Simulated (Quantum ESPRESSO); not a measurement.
Convergence study of the SCF threshold for ZrO₂ (I4mm, 3 atoms in the cell)

```yaml
crystal:
  lattice:
    - [0.00000, 2.55773, 2.55773]
    - [2.55773, 0.00000, 2.55773]
    - [2.55773, 2.55773, 0.00000]
  atoms:
    - { symbol: Zr, position: [0.00977, 0.00977, 0.99023] }
    - { symbol: O, position: [0.25000, 0.25000, 0.25000] }
    - { symbol: O, position: [0.75000, 0.75000, 0.75000] }
```

Level of theory: PBE, SSSP 1.1.2 efficiency (PBE) pseudopotentials (plane waves; Quantum ESPRESSO).

Base settings: ecutwfc = 55 Ry; ecutrho = 440 Ry; occupations = smearing; smearing = fd; degauss = 0.000734986 Ry; potentials = {Zr: Zr_pbe_v1.uspp.F.UPF, O: O.pbe-n-kjpaw_psl.0.1.UPF}; K_POINTS = automatic 4 4 4 0 0 0; conv_thr = 1e-11 Ry; mixing_beta = 0.4.

The mesh stays at the base's, so the ladder's end is converged at best in this setting alone.

Only quantities that move along the ladder and can be compared are tabulated.

The count of work is k-points × plane waves × bands × iterations; it is no time. 

The starting cell has typed, rounded lattice constants, without a prior relaxation at this level. Its lattice was rescaled by up to half a per cent. One atom was moved a little off its site on purpose.

| conv_thr | free energy less the last step's (meV/atom) | largest difference of a force vector from the last step's (eV/Å) | gap on the mesh (eV) | count of work / last |
|---|---|---|---|---|
| 0.0073 Ry | 11.65 | 0.031 | 3.499 | 0.29 |
| 0.00073 Ry | 0.03 | 0.005 | 3.290 | 0.43 |
| 7.3e-05 Ry | 0.03 | 0.005 | 3.290 | 0.43 |
| 7.3e-06 Ry | 0.00 | 0.001 | 3.309 | 0.50 |
| 7.3e-07 Ry | 0.00 | 0.001 | 3.307 | 0.57 |
| 7.3e-08 Ry | 0.00 | 0.000 | 3.308 | 0.71 |
| 7.3e-09 Ry | 0.00 | 0.000 | 3.308 | 0.79 |
| 7.3e-10 Ry | 0.00 | 0.000 | 3.308 | 0.79 |
| 1e-11 Ry | 0.00 | 0.000 | 3.308 | 1.0 |
| 7.3e-12 Ry | 0.00 | 0.000 | 3.308 | 1.0 |
| 7.3e-14 Ry | 0.00 | 0.000 | 3.308 | 1.0 |

Coarsest conv_thr that holds the free energy within 1 meV/atom of the last step, with all finer ones: 0.00073 Ry, at 0.43 of the last step's count of work; the step before is off by 12 meV/atom.

Coarsest conv_thr that holds the forces within 0.01 eV/Å of the last step, with all finer ones: 0.00073 Ry, at 0.43 of the last step's count of work; the step before is off by 0.031 eV/Å.

Coarsest conv_thr that holds the gap on the mesh within 0.01 eV of the last step, with all finer ones: 7.3e-06 Ry; the step before is off by 0.018 eV.
